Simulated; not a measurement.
Point defects in KTaO3

Consider a 15-atom supercell of KTaO₃ in the cubic perovskite structure (space group Pm-3m, No. 221; a = 4.024 Å) at its relaxed geometry.

One neutral defect a cell, atoms relaxed at fixed cell.

The values are results of Kohn–Sham DFT with the PBE functional, run with PAW and 420 eV plane waves, no spin-orbit coupling, not measurements.

```csv
case,largest displacement of a host atom from its site in the perfect cell,pressure
perfect supercell,–,0.0 GPa
O interstitial (started 1.74 Å from the nearest host atom),0.31 Å,8.3 GPa
"Ta on a O site (antisite), symmetric start",0.51 Å,20.0 GPa
Ta on a K site (antisite),0.54 Å,3.4 GPa
"O vacancy, symmetric start",0.12 Å,1.7 GPa
```

Perfect KTaO₃ is a non-magnetic band insulator; for the defect cells, other magnetic states were not ruled out. The cell is small, so the values are those of an ordered compound at a high defect concentration; dilute-limit values will differ. A case with no gap was solved on a k-mesh chosen for an insulator, which is coarse for it. Defects with a symmetric start kept the site's symmetry and may sit on a saddle; the others started slightly shaken. Starting moments died away, wholly or in part, for O interstitial (started 1.74 Å from the nearest host atom); another magnetic solution may exist. No Hubbard U is applied.
